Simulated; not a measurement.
Consider Co (space group Fd-3m, No. 227; ferromagnetic; a cell from a computed database, its experimental status unchecked).

```yaml
crystal:
  lattice:
    - [0.00000, 3.20453, 3.20453]
    - [3.20453, 0.00000, 3.20453]
    - [3.20453, 3.20453, 0.00000]
  atoms:
    - { symbol: Co, position: [0.75000, 0.75000, 0.75000] }
    - { symbol: Co, position: [0.50000, 0.50000, 0.50000] }
    - { symbol: Co, position: [0.12500, 0.12500, 0.62500] }
    - { symbol: Co, position: [0.12500, 0.62500, 0.12500] }
    - { symbol: Co, position: [0.12500, 0.12500, 0.12500] }
    - { symbol: Co, position: [0.62500, 0.12500, 0.12500] }
```

Cartesian axes are those of the cell as printed.

Method: PBEsol, PAW, 420 eV (without spin-orbit coupling).

Strains are applied to the cell and any free atomic positions relax; under stress the whole cell relaxes.

One change was made to it. Results:

The energy rises by 98 meV/atom; the largest site moment drops by 0.08 μB, from 1.80 μB to 1.72 μB; the magnetic state stays ferromagnetic.

**Question.** What was done to the base?
A) uniaxial strain ε_xx = +2.28 %
B) isotropic strain −3.57 %
C) uniaxial stress, 8 GPa compression along x
D) uniaxial strain ε_yy = −2.07 %

**Answer.** B, isotropic strain −3.57 %. For comparison, the energy relative to the base in the other runs: uniaxial stress, 8 GPa compression along x gives +9.5 meV/atom; uniaxial strain ε_yy = −2.07 % gives +5.0 meV/atom; uniaxial strain ε_xx = +2.28 % gives +5.4 meV/atom.

The magnetic state is the one reached from the starting moments; the real material's order can differ, and small cells can't hold many antiferromagnetic ones. Without a gap, meshes like the base's 13×13×13 leave anisotropic stresses uncertain by several tenths of a GPa, and small strain energies with them. Beyond what the load breaks, stability against distortions was not tested. This is not the structure that Co has at room temperature and ambient pressure.
